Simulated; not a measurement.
Subject: the strain energy of C, cell A over cell B. The value is E(A) − E(B), in meV per atom.

A: C, diamond stretched along a body diagonal of the cube (R-3m), 2 atoms in the cell: lattice held at the given values, k-point mesh 14×14×14 on the run's own vectors.
```xyz
2
Lattice="2.6702 0.0000 0.0000 1.4956 2.2121 0.0000 1.4956 0.7942 2.0646" Properties=species:S:1:pos:R:3 pbc="T T T"
C     -0.0088    -0.0047    -0.0032
C      1.4241     0.7562     0.5194
```

B: C, diamond stretched along a cube axis (I4₁/amd), 2 atoms in the cell: lattice held at the given values, k-point mesh 14×14×14 on the run's own vectors.
```yaml
crystal:
  lattice:
    - [2.50459, 0.00000, 0.00000]
    - [1.25230, 2.31245, 0.00000]
    - [1.25230, 0.95610, 2.10554]
  atoms:
    - { symbol: C, position: [0.00000, 0.00000, 0.00000] }
    - { symbol: C, position: [0.25000, 0.25000, 0.25000] }
```

All numbers come from an electronic-structure code, plane waves with PAW, its PAW set soft_1, cutoff 420 eV, 500 eV for r2SCAN. The structures are at rest with PBE, within the held lattices; other levels are single points on them. HSE06 runs on coarser k-point meshes, mended by the PBE difference between the two meshes. Neutral cells; Fermi-Dirac smearing of at most 0.05 eV in the solids, energies taken to zero width. The lattices are those relaxed with PBE or held as stated, so at other levels the solids can be strained, which adds to the spread. A dispersion term (D3(BJ), or D4 for r2SCAN) was computed beside these levels and is taken off wherever the name lacks it. Space groups of crystals are read within 0.01 Å. No zero-point or thermal terms.

**Question.** Predict the value from PBE.

**Answer.** -3 meV/atom for A less B, so the diamond stretched along the body diagonal (A) lies lower.

**Question.** What do the other levels give, and how wide is the spread?

**Answer.** 
```tsv
Level	value (meV/atom)	less PBE
r2SCAN	-7	-4
HSE06	-4	-1
```

The levels shown span 4 meV/atom, from r2SCAN (-7) to PBE (-3).
